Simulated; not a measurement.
Results of r²SCAN+rVV10 (plane waves, PAW) for TeO2 (P4₁2₁2, No. 92).

Run with plane-wave cutoff 500 eV, 8×8×6 k mesh (along the axes of the cell as run), Fermi–Dirac smearing 0.05 eV, scalar-relativistic PAW data made under PBE.

Cell (relaxed at this level):

Space group P4₁2₁2 (No. 92); a = 4.788 Å, b = 4.788 Å, c = 7.628 Å, α = 90.00°, β = 90.00°, γ = 90.00°

```json
[
 {"atom": "Te", "site": "4a", "symmetry": "..2", "x": "0.0238", "y": "0.0238", "z": "0.0000"},
 {"atom": "O", "site": "8b", "symmetry": "1", "x": "0.1370", "y": "0.2590", "z": "0.1859"}
]
```

Problem. Estimate the band gap that the calculation returns.

Solution. 
- band gap = 3.43 eV (on the SCF k mesh)

Spin–orbit coupling is not included.
